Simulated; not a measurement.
Start from Ni3Si in the Cu3Au type structure (space group Pm-3m, No. 221; a = 3.507 Å; not spin-polarised; relaxed with 0.1 eV smearing). Axes: x, y, z lie along the cube axes.

Calculations: PBE, PAW, 420 eV (spin-orbit coupling left out).

Before the change:

Band gap: zero
Shortest interatomic distance: 2.480 Å

The change: the cell is stretched by 4.48 % along x with no lateral relaxation; the atoms relax in the strained cell.

Question: Predict the new stress.

Answer: The stress (xx, yy, zz, yz, xz, xy; compression positive) comes out as (-12.8, -5.9, -5.9, 0.0, 0.0, 0.0) GPa.

Question: How does this affect the energy relative to the base?

Answer: The energy goes up by 20 meV/atom.

Question: How does this affect the band gap?

Answer: The band gap is still zero.

Question: Estimate the effect on the shortest interatomic distance.

Answer: The shortest interatomic distance is still 2.480 Å.

Stability against distortions was not tested. Starting moments died away, wholly or in part, for the base; another magnetic solution may exist. All final runs are without spin polarisation. A zero or small gap of Ni3Si can be the functional's error rather than a property of the material.
